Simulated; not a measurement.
# NiMoP (space group P-62m, No. 189; non-magnetic)

```cif
data_Mo3Ni3P3
_chemical_formula_sum 'Ni3 Mo3 P3'
_space_group_name_H-M_alt 'P 1'
_space_group_IT_number 1
_cell_length_a 5.79417
_cell_length_b 5.79417
_cell_length_c 3.70808
_cell_angle_alpha 90.000
_cell_angle_beta 90.000
_cell_angle_gamma 120.000
loop_
_space_group_symop_operation_xyz
  'x, y, z'
loop_
_atom_site_label
_atom_site_type_symbol
_atom_site_fract_x
_atom_site_fract_y
_atom_site_fract_z
_atom_site_occupancy
Ni1 Ni 0.74966 0.74966 0.00000 1
Ni2 Ni 0.00000 0.25034 0.00000 1
Ni3 Ni 0.25034 0.00000 0.00000 1
Mo1 Mo 0.00000 0.58530 0.50000 1
Mo2 Mo 0.58530 0.00000 0.50000 1
Mo3 Mo 0.41470 0.41470 0.50000 1
P1 P 0.00000 0.00000 0.50000 1
P2 P 0.66667 0.33333 0.00000 1
P3 P 0.33333 0.66667 0.00000 1
```

Calculations: PBEsol, no spin-orbit coupling. Settings: 9×9×13 k-points, 0.05 eV Fermi–Dirac smearing.

| Item | Value |
|---|---|
| Volume per atom | 11.98 Å³ |
| Density | 8.58 g/cm³ |
| Band gap | zero |
| Total energy | -3814.827 eV/atom (σ→0; compares only within this code and set-up) |

No phonon test of stability was made. Seeded moments were not kept for the base. The final runs are not spin-polarised. An odd electron count without spin: NiMoP.
